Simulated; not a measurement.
Consider a (001) superlattice of 6 double layers of ZnSe and 6 of ZnTe (both in the zinc blende type), in-plane lattice that of InP; the cell holds Zn12Se6Te6. Offsets are the edge of ZnTe less that of ZnSe.

Computed with PBE (plane waves to 420 eV, PAW). No spin–orbit coupling; with elements this heavy it can move edges by tenths of an eV. Its k-point mesh 6×6×1, Fermi–Dirac width 0.01 eV.

Predict its period, gap and band alignment.

The period is 35.62 Å. The in-plane lattice vector is 4.215 Å, the strain of bulk ZnSe held on this lattice, in plane and along the normal is +3.97 %, then -4.65 % and the strain of bulk ZnTe held on this lattice, in plane and along the normal comes out as -3.55 %, then +3.65 %. The PBE gap of the superlattice over the mesh and listed points off it comes out as 0.72 eV, the valence offset, ZnTe less ZnSe (PBE) is +0.52 eV and the conduction offset, ZnTe less ZnSe (PBE) comes out as +0.79 eV. The alignment (PBE) is type II (staggered).
